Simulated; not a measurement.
# NiSi2: biaxial strain +2.61 %, plane normal [110], relaxed out of plane

Consider NiSi2 (space group Fm-3m, No. 225; a = 5.4454 Å; not spin-polarised; relaxed with 0.1 eV smearing). Axes: x, y, z lie along the cube axes.

The change: biaxial strain +2.61 %, plane normal [110], relaxed out of plane (Cartesian); in-plane vectors clamped, the third vector and the atoms free.

All numbers come from plane-wave PAW DFT at the PBE level (unnamed code 420 eV), without spin-orbit coupling, earlier PAW set. Γ-centred 18×18×18 mesh, Fermi–Dirac width 0.1 eV.

Space group: Immm (No. 71) (base Fm-3m (No. 225))
Energy relative to the base (free energy F): +13 meV/atom
Pressure (mean of the normal stresses, compression positive): -3.9 GPa (base 0.0 GPa)
Band gap: zero (base zero)
Out-of-plane strain: -2.15 %
Ratio −ε⊥/ε∥: 0.83
Mean in-plane stress (compression positive): -5.8 GPa

Final structure (turned so that z lies along the plane normal):

```xyz
3
Lattice="0.0000 0.0000 -3.7675 -1.9755 2.7938 -1.8838 1.9755 2.7938 -1.8838" Properties=species:S:1:pos:R:3 pbc="T T T"
Ni     0.0000     5.5876    -3.7675
Si     0.0000     1.4301    -1.8838
Si     0.0000     4.1574    -5.6513
```

Cost of the whole job for the changed cell (relaxation, final SCF and bands): around 10 core-minutes (rough).

A biaxial case was relaxed in a doubled cell and then solved in the primitive one. Whether these cells are dynamically stable was not tested. Starting moments died away, wholly or in part, for the base; another magnetic solution may exist. All final runs are without spin polarisation.
